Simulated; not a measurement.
**The (111) surface of fcc Rh in its 1x1 cell, outermost plane spacing 2.21 Å in the ideal cut**

Computed with PBE (plane waves to 420 eV, PAW).

Model: 4-atom slab, 6.6 Å thick at the start (thin: gaps and levels are the slab's own), 16x16x1 mesh, Fermi-Dirac 0.1 eV, dipole correction, all atoms relaxed; start symmetry kept, larger cells not searched; no spin, no spin-orbit, no U.

```
Quantity                                                      Value
-----------------------------------  ------------------------------
surface energy (mean of both faces)                       2.08 J/m²
surface energy before relaxation                          2.09 J/m²
work function of the top face                               5.16 eV
energy released by relaxation                              0.013 eV
cost                                 around 40 core-seconds (rough)
```
